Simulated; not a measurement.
Consider CaMnF$_{6}$ (space group R-3, No. 148; ferromagnetic; a cell from a computed database, its experimental status unchecked).

```
CELL_PARAMETERS angstrom
      2.67963     1.54708     4.69476
     -2.67963     1.54708     4.69476
      0.00000    -3.09417     4.69476
ATOMIC_POSITIONS crystal
  Ca 0.50000 0.50000 0.50000
  Mn 0.00000 0.00000 0.00000
  F  0.89127 0.21724 0.66780
  F  0.10873 0.78276 0.33220
  F  0.66780 0.89127 0.21724
  F  0.33220 0.10873 0.78276
  F  0.21724 0.66780 0.89127
  F  0.78276 0.33220 0.10873
```

The values are results of PBEsol+U (U_eff on d states: Mn 3.90 eV), no spin-orbit coupling, not measurements.

Before the change:

The band gap comes out as 3.19 eV.

One thing is altered: the magnetic order is made antiferromagnetic in a 16-atom cell (cell doubled with q = (0, 0, 1/2) in the reciprocal basis of the base), and the cell is relaxed again.

Starting cell:

```
CELL_PARAMETERS angstrom
      5.35926     0.00000     0.00000
     -2.67963    -1.54708    -4.69476
      0.00000     9.28250     0.00000
ATOMIC_POSITIONS crystal
  Ca 0.25000 0.50000 0.75000
  Ca 0.75000 0.50000 0.25000
  Mn 0.00000 0.00000 0.00000
  Mn 0.50000 0.00000 0.50000
  F  0.44886 0.22369 0.66610
  F  0.94886 0.22369 0.16610
  F  0.05114 0.77631 0.83390
  F  0.55114 0.77631 0.33390
  F  0.00011 0.22369 0.89138
  F  0.50011 0.22369 0.39138
  F  0.49989 0.77631 0.60862
  F  0.99989 0.77631 0.10862
  F  0.88657 0.22369 0.55437
  F  0.38657 0.22369 0.05437
  F  0.61343 0.77631 0.94563
  F  0.11343 0.77631 0.44563
```

The run started spin-polarised and ended antiferromagnetic, with the moments of the two Mn atoms opposite.

**Question.** Estimate the effect on the band gap.

**Answer.** The band gap grows by 0.13 eV (3.19 eV → 3.32 eV).

Other magnetic orders, which the real material may have, were not ruled out. No phonon test of stability was made. The U values are a database's picks, fitted on other projectors than the ortho-atomic ones used here.
